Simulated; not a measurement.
The parent structure is CdS in the zinc blende structure (space group F-43m, No. 216).

Levels (PAW, earlier PAW set): PBEsol (420 eV, no SOC); r2SCAN (500 eV, no spin-orbit coupling); HSE06 (420 eV, without spin-orbit coupling); PBEsol+SOC (420 eV, spin-orbit coupling included); HSE06+SOC (420 eV, spin-orbit coupling included).

Levels that relaxed their own cell: PBEsol.

Measured: band gap 2.48 eV (0 K or low temperature; as listed in arXiv:1206.3780); lattice parameter a 5.832 Å (room temperature; as listed in arXiv:1206.3780).

Q: Knowing the measured values, estimate what each level computes.

A: 
| level | band gap | lattice parameter a |
|---|---|---|
| PBEsol | 1.01 eV | 5.825 Å |
| r2SCAN | 1.60 eV | – |
| HSE06 | 2.17 eV | – |
| PBEsol+SOC | 1.00 eV | – |
| HSE06+SOC | 2.15 eV | – |

Computed minus measured — band gap: PBEsol -1.47 eV, r2SCAN -0.88 eV, HSE06 -0.31 eV, PBEsol+SOC -1.48 eV, HSE06+SOC -0.33 eV (closest: HSE06 and HSE06+SOC); lattice parameter a: PBEsol -0.1 %. Measured values not marked as corrected hold thermal and zero-point effects that the static-lattice runs lack. A measured gap can be an optical one, lowered by exciton binding. Levels without spin-orbit coupling miss its lowering of the gap, often about a third of the valence-band splitting.

Single points use the geometry relaxed with PBEsol. Differences between runs with and without spin-orbit coupling are approximate. Whether these cells are dynamically stable was not tested.
